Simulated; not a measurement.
Take AlP in the zinc blende structure (space group F-43m, No. 216; a = 5.479 Å) as the base. Axes: x, y, z lie along the cube axes.

Level of theory: r2SCAN, PAW, 500 eV (without spin-orbit coupling).

Strains are applied to the cell and any free atomic positions relax; under biaxial strain the out-of-plane vector relaxes too.

One change was made to it. Results:

```csv
quantity,base,after
"pressure (mean of the normal stresses, compression positive)",0.00 GPa,-1.63 GPa
energy relative to the base (free energy F),0 meV/atom,+5.9 meV/atom
"valence-band top at Γ (three highest levels, from the VBM)","0.00, 0.00, 0.00 eV","0.00, -0.17, -0.17 eV"
```

**Question.** Which of these changes matches the shifts?
A. biaxial strain +1.86 %, plane normal [001], relaxed out of plane
B. tensor shear ε_xz = −1.01 %
C. uniaxial strain ε_zz = +0.81 %

**Answer.** A, biaxial strain +1.86 %, plane normal [001], relaxed out of plane. For comparison, the energy relative to the base in the other runs: uniaxial strain ε_zz = +0.81 % gives +0.6 meV/atom; tensor shear ε_xz = −1.01 % gives +1.8 meV/atom.

The levels and masses belong to the bands next to the band gap. Whether these cells are dynamically stable was not tested.
